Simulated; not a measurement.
LaNbO₄ (space group I4_1/a, No. 88)

```xyz
12
Lattice="-2.6850 2.6850 5.7492 2.6850 -2.6850 5.7492 2.6850 2.6850 -5.7492" Properties=species:S:1:pos:R:3 pbc="T T T"
La     0.0000     0.0000     0.0000
La     0.0000     2.6850     2.8746
Nb     0.0000     0.0000     5.7492
Nb     2.6850     0.0000     2.8746
O      0.8812     1.3056     4.7479
O      1.3794     0.8812     1.8733
O      1.8038     1.3794    -1.0014
O      1.3056     1.8038     7.6225
O      1.8038    -1.3056     3.8760
O      1.3056    -0.8812     6.7506
O      0.8812     3.9906    -1.8733
O      1.3794     3.5662     1.0014
```

Computed with PBEsol (PAW; 420 eV plane waves; without spin-orbit coupling). Γ-centred 7×7×7 mesh, Fermi–Dirac width 0.05 eV.

```json
{
 "volume_per_atom": "13.82 Å³",
 "density": "5.93 g/cm³",
 "band_gap": "4.15 eV (uncertain: the conduction-band edge, taken from a point of the k-mesh, is not a clean minimum)",
 "total_energy": "-2151.512 eV/atom (σ→0; compares only within this code and set-up)"
}
```

This is the tetragonal, scheelite-type high-temperature phase; at room temperature LaNbO₄ is monoclinic (fergusonite type). Whether the tetragonal cell is dynamically stable was not tested.
